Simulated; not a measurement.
# SiC: C on a Si site (antisite), symmetric start

The parent structure is a 24-atom supercell of SiC in the wurtzite structure (space group P6_3mc, No. 186; a = 3.076 Å, c = 5.048 Å) at its relaxed geometry.

One thing is altered: a neutral C on a Si site (antisite), symmetric start, atoms relaxed at fixed cell.

Level of theory: PBEsol, no SOC, earlier PAW set. Settings: 4×4×5 k-points, 0.01 eV Fermi–Dirac smearing.

```csv
quantity,base,changed,shift
pressure,0.0 GPa,-8.7 GPa,-8.7 GPa
gap of the supercell,2.12 eV,2.09 eV,-0.03 eV
total moment of the cell,–,0.0 μB,–
energy gained by relaxation,–,1.29 eV,–
largest displacement of a host atom from its site in the perfect cell,–,0.23 Å,–
```

Final structure:

```
CELL_PARAMETERS angstrom
      4.61393    -2.66386    -5.04779
      3.07595     5.32771     0.00000
      1.53798    -2.66386     5.04779
ATOMIC_POSITIONS crystal
  C  0.10992 0.27711 0.10989
  Si 0.78331 0.44342 0.78541
  Si 0.44254 0.60381 0.44473
  Si 0.10821 0.77722 0.10531
  Si 0.78197 0.94804 0.77859
  Si 0.44068 0.11622 0.43800
  Si 0.72966 0.30542 0.22303
  Si 0.38494 0.47070 0.89750
  Si 0.05559 0.63202 0.54818
  Si 0.72178 0.80600 0.22147
  Si 0.38349 0.97678 0.89272
  Si 0.05503 0.14412 0.55812
  C  0.90144 0.38288 0.53050
  C  0.57248 0.54726 0.19692
  C  0.23558 0.71403 0.85661
  C  0.90592 0.88055 0.52349
  C  0.57155 0.05027 0.19201
  C  0.22187 0.22176 0.88732
  C  0.87848 0.24695 0.98890
  C  0.51578 0.40632 0.64828
  C  0.17356 0.54373 0.28333
  C  0.84513 0.74399 0.96955
  C  0.50672 0.91347 0.63467
  C  0.17358 0.09833 0.28706
```

The cell is small, so the values are those of an ordered compound at a high defect concentration; dilute-limit values will differ. The carbon started on the ideal silicon site; the defect cell has no symmetry (P1), so none held the atoms in place during relaxation. Seeded moments were not kept for C on a Si site (antisite). The defect cell is spin-polarised and ends with 0.0 μB.
